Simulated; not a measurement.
Start from GaAs in the zinc blende structure (space group F-43m, No. 216; a = 5.603 Å). Axes: x, y, z lie along the cube axes.

Structures relaxed with LDA/PAW, no SOC.

Base:

Simulated powder pattern, Cu Kα1, λ = 1.54056 Å (kinematic, ideal powder, no thermal factors, no anomalous dispersion; the 14 strongest lines at most, above 2 %, up to 2θ = 90°):

| 2θ (°) | I/Imax (%) | hkl |
|---|---|---|
| 27.55 | 100 | (111) |
| 45.77 | 74 | (220) |
| 54.26 | 44 | (311) |
| 66.72 | 12 | (400) |
| 73.63 | 17 | (331) |
| 84.68 | 24 | (422) |

One thing is altered: uniaxial strain ε_zz = −1.50 %, all other strain components held at zero, atoms relaxed at fixed cell.

Question: How do the reflections move or split?

Answer: 
Simulated powder pattern, Cu Kα1, λ = 1.54056 Å (kinematic, ideal powder, no thermal factors, no anomalous dispersion; the 14 strongest lines at most, above 2 %, up to 2θ = 90°):

```csv
2θ (°),I/Imax (%),parent cubic line
27.70,100,{111}
45.77,25,{220}
46.14,49,{220}
54.34,30,{311}
54.99,14,{311}
66.72,7.9,{400}
67.88,3.7,{400}
73.70,5.8,{331}
74.26,11,{331}
84.95,16,{422}
85.75,7.8,{422}
```

Each line is labelled by the family of the base's conventional cell from which it comes. In each split pair, the line at the higher angle is the one with the larger index |l| along the compressed z axis; reflections with l = 0 do not move. The space group is now I-4m2 (No. 119).

Whether these cells are dynamically stable was not tested.
